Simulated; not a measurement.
The reference is GaSe in the beta-GaS type structure (space group P6_3/mmc, No. 194; a = 3.754 Å, c = 16.118 Å; layered, stacked along the Cartesian z axis).

Method: r2SCAN+rVV10, spin-orbit coupling left out.

For the base:

* **Lattice parameter a**: 375.4 pm

The change: cell and atoms relaxed at a pressure of 22.5 GPa.

Q: How does this affect the lattice parameter a?

A: The lattice parameter a drops by 30.1 pm to 345.3 pm.

Load acts through the strain it causes; cell and atoms are relaxed under it. No phonon test of stability was made. Competing high-pressure phases were not computed. The final runs are not spin-polarised.
